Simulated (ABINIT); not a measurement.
Input and output of a self-consistent single point for Sr₂Al₃Ge (P-6m2, 6 atoms in the cell) (ABINIT)

Method: PBEsol, norm-conserving pseudopotentials (PseudoDojo nc-sr-04 PBEsol standard) (plane waves; ABINIT).

The input file:

```
# Sr2Al3Ge, PseudoDojo nc-sr-04 PBEsol standard
pp_dirpath "./"
pseudos "Sr.upf, Al.upf, Ge.upf"
acell 3*1.0 Angstrom
rprim
         4.4198797912    0.0000000485    0.0000000000
        -2.2099399376    3.8277281566    0.0000000000
         0.0000000000    0.0000000000    9.6284900000
natom 6
ntypat 3
znucl 38 13 32
typat 1 1 2 2 2 3
xred
         0.3333333333    0.6666666667    0.2516700000
         0.3333333333    0.6666666667    0.7483300000
         0.6666666667    0.3333333333    0.5000000000
         0.0000000000    0.0000000000    0.0000000000
         0.0000000000    0.0000000000    0.5000000000
         0.6666666667    0.3333333333    0.0000000000
ecut 39
occopt 6
tsmear 0.00734986
nband 29
kptopt 1
ngkpt 5 5 2
nshiftk 1
shiftk 0 0 0
nstep 100
toldfe 1.0e-09
prtwf 0
prtden 0
prtvol 1
```

The program printed (abridged):

```
 Symmetries : space group P-6 m 2 (#187); Bravais hP (primitive hexag.)

 -outvars: echo values of preprocessed input variables --------
            acell      1.8897261329E+00  1.8897261329E+00  1.8897261329E+00 Bohr
             ecut      3.90000000E+01 Hartree
              ixc     -116133
         kptrlatt        5    0    0      0    5    0      0    0    2
          kptrlen      3.63904183E+01
            natom           6
            nband          29
            ngfft          48      48     108
             nkpt          10
            nstep         100
             nsym          12
           ntypat           3
           occopt           6
            rprim      4.4198797912E+00  4.8500000000E-08  0.0000000000E+00
                      -2.2099399376E+00  3.8277281566E+00  0.0000000000E+00
                       0.0000000000E+00  0.0000000000E+00  9.6284900000E+00
          spgroup         187
           toldfe      1.00000000E-09 Hartree
           tsmear      7.34986000E-03 Hartree
            typat      1  1  2  2  2  3
             xred      3.3333333337E-01  6.6666666663E-01  2.5167000000E-01
                       3.3333333337E-01  6.6666666663E-01  7.4833000000E-01
                       6.6666666670E-01  3.3333333330E-01  5.0000000000E-01
                       3.3333336091E-11 -3.3333299084E-11  0.0000000000E+00
                       3.3333336091E-11 -3.3333299084E-11  5.0000000000E-01
                       6.6666666670E-01  3.3333333330E-01  0.0000000000E+00
            znucl       38.00000   13.00000   32.00000

== DATASET  1 ==================================================================

 Real(R)+Recip(G) space primitive vectors, cartesian coordinates (Bohr,Bohr^-1):
 R(1)=  8.3523623  0.0000001  0.0000000  G(1)=  0.1197266  0.0691242  0.0000000
 R(2)= -4.1761813  7.2333579  0.0000000  G(2)= -0.0000000  0.1382484  0.0000000
 R(3)=  0.0000000  0.0000000 18.1952092  G(3)=  0.0000000  0.0000000  0.0549595
 Unit cell volume ucvol=  1.0992750E+03 bohr^3
 Angles (23,13,12)=  9.00000000E+01  9.00000000E+01  1.20000000E+02 degrees

 getcut: wavevector=  0.0000  0.0000  0.0000  ngfft=  48  48 108
         ecut(hartree)=     39.000   => boxcut(ratio)=   2.04425

12 -116133 2 -1 1834                          pspcod,pspxc,lmax,lloc,mmax
     nproj     2     2     2

12 -116133 2 -1 1876                          pspcod,pspxc,lmax,lloc,mmax
     nproj     2     2     2

12 -116133 2 -1 1560                          pspcod,pspxc,lmax,lloc,mmax
     nproj     2     2     2

   2.48762813E+03                                ecore*ucvol(ha*bohr**3)

_setup2: Arith. and geom. avg. npw (full set) are   12784.340   12784.333

--- !BeginCycle
solver: {iscf: 7, nstep: 100, nline: 4, wfoptalg: 0, }
tolerances: {toldfe: 1.00E-09, }
...

     iter   Etot(hartree)      deltaE(h)  residm     vres2
 ETOT  1  -161.70693291849    -1.617E+02 9.106E-01 5.336E+03
 ETOT  2  -164.23091220429    -2.524E+00 4.154E-02 4.138E+03
 ETOT  3  -164.54988154068    -3.190E-01 1.461E-02 7.935E+02
 ETOT  4  -164.62812509558    -7.824E-02 1.137E-02 1.696E+01
 ETOT  5  -164.62977182568    -1.647E-03 1.293E-03 1.245E+00
 ETOT  6  -164.62980412497    -3.230E-05 1.180E-03 5.100E-02
 ETOT  7  -164.62980989388    -5.769E-06 1.477E-03 9.597E-03
 ETOT  8  -164.62981096924    -1.075E-06 1.303E-03 8.045E-04
 ETOT  9  -164.62981105875    -8.951E-08 1.433E-03 2.494E-06
 ETOT 10  -164.62981105895    -2.019E-10 9.647E-04 3.057E-08
 ETOT 11  -164.62981105895     5.286E-12 8.781E-04 1.014E-08

 At SCF step   11, etot is converged :
  for the second time, diff in etot=  5.286E-12 < toldfe=  1.000E-09

 Cartesian components of stress tensor (hartree/bohr^3)
  sigma(1 1)=  4.80771544E-05  sigma(3 2)=  0.00000000E+00
  sigma(2 2)=  4.80771544E-05  sigma(3 1)=  0.00000000E+00
  sigma(3 3)=  5.62205927E-05  sigma(2 1)= -1.22827755E-15

 ----iterations are completed or convergence reached----

 reduced coordinates (array xred) for    6 atoms
       0.333333333367      0.666666666633      0.251670000000
       0.333333333367      0.666666666633      0.748330000000
       0.666666666700      0.333333333300      0.500000000000
       0.000000000033     -0.000000000033      0.000000000000
       0.000000000033     -0.000000000033      0.500000000000
       0.666666666700      0.333333333300      0.000000000000
 cartesian forces (eV/Angstrom) at end:
    1     -0.00000000000000     0.00000000000000     0.00956634510990
    2     -0.00000000000000     0.00000000000000    -0.00956634510990
    3     -0.00000000000000     0.00000000000000    -0.00000000000000
    4      0.00000000000000     0.00000000000000    -0.00000000000000
    5      0.00000000000000     0.00000000000000    -0.00000000000000
    6     -0.00000000000000    -0.00000000000000    -0.00000000000000
 frms,max,avg= 3.1887817E-03 9.5663451E-03   0.000E+00  0.000E+00  0.000E+00 e/A
 length scales=  1.889726132886  1.889726132886  1.889726132886 bohr
              =  1.000000000000  1.000000000000  1.000000000000 angstroms
 Fermi (or HOMO) energy (hartree) =   0.19107   Average Vxc (hartree)=  -0.33399
 Eigenvalues (hartree) for nkpt=  10  k points:
 kpt#   1, nband= 29, wtk=  0.02000, kpt=  0.0000  0.0000  0.0000 (reduced coord)
  -1.10503   -1.10499   -0.69738   -0.69738   -0.69555   -0.69554   -0.69554   -0.44768
  -0.44536   -0.44309   -0.44309   -0.44294   -0.44294   -0.16223   -0.07063    0.05813
   0.15448    0.15448    0.15925    0.17852    0.20941    0.21060    0.21060    0.25131
   0.25131    0.29051    0.29141    0.29530    0.30281
      occupation numbers for kpt#   1
   2.00000    2.00000    2.00000    2.00000    2.00000    2.00000    2.00000    2.00000
   2.00000    2.00000    2.00000    2.00000    2.00000    2.00000    2.00000    2.00000
   2.00000    2.00000    2.00000    2.03646   -0.00237   -0.00112   -0.00112    0.00000
   0.00000    0.00000    0.00000    0.00000    0.00000
 prteigrs : prtvol=0 or 1, do not print more k-points.

--- !EnergyTerms
comment             : Components of total free energy in Hartree
kinetic             :  8.76427464884465E+01
hartree             :  5.33244546757150E+01
xc                  : -4.13429315449801E+01
Ewald energy        : -8.65591302652236E+01
psp_core            :  2.26297168856942E+00
local_psp           : -1.44350357447423E+02
non_local_psp       : -3.56072543891330E+01
internal            : -1.64629500794029E+02
'-kT*entropy'       : -3.10264916969184E-04
total_energy        : -1.64629811058946E+02
total_energy_eV     : -4.47980498352425E+03
band_energy         : -1.55817354286914E+01
...

-Cartesian components of stress tensor (GPa)         [Pressure= -1.4943E+00 GPa]
- sigma(1 1)=  1.41447848E+00  sigma(3 2)=  0.00000000E+00
- sigma(2 2)=  1.41447848E+00  sigma(3 1)=  0.00000000E+00
- sigma(3 3)=  1.65406666E+00  sigma(2 1)= -3.61371670E-11

 Calculation completed.
```

The run converged in 11 iterations.

The starting cell comes from a database of computed structures (which also holds hypothetical and non-ambient phases and stackings), without a prior relaxation at this level.

Cost on one core of a shared machine: roughly 3 min.
